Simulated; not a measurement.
Start of a relaxation of ZrS2 on CaF2-ML (ZrS2 octahedral (1T); CaF2-ML a predicted or substrate-bound sheet, here free; layers strained to one cell):

```xyz
6
Lattice="3.5918 0.0000 0.0000 -1.7959 3.1106 0.0000 0.0000 0.0000 25.9000" Properties=species:S:1:pos:R:3 pbc="T T T"
F      1.7959     1.0369     9.0000
Ca     0.0000     0.0000     9.9500
F      0.0000     2.0737    10.9000
S      1.7959     1.0369    14.0000
Zr     0.0000     0.0000    15.4500
S      0.0000     2.0737    16.9000
```

The numbers are results of PBE+D3(BJ) (plane waves to 420 eV, PAW), not measurements. No spin–orbit coupling. Its k-point mesh 9×9×1, Fermi–Dirac width 0.01 eV. A dipole correction is on.

Held fixed: the whole cell; free forces relaxed under 0.012 eV/Å.

What does it relax into, and how much energy is released?

The energy falls by 0.038 eV, and the end has space group P3m1, which the start had and the run cannot lower; the largest move of an atom within the cell is 0.235 Å (S4).

```xyz
6
Lattice="3.5918 0.0000 0.0000 -1.7959 3.1106 0.0000 0.0000 0.0000 25.9000" Properties=species:S:1:pos:R:3 pbc="T T T"
F      1.7959     1.0369     9.1946
Ca     0.0000     0.0000    10.1576
F      0.0000     2.0737    11.1055
S      1.7959     1.0369    13.7645
Zr     0.0000     0.0000    15.2468
S      0.0000     2.0737    16.7309
```
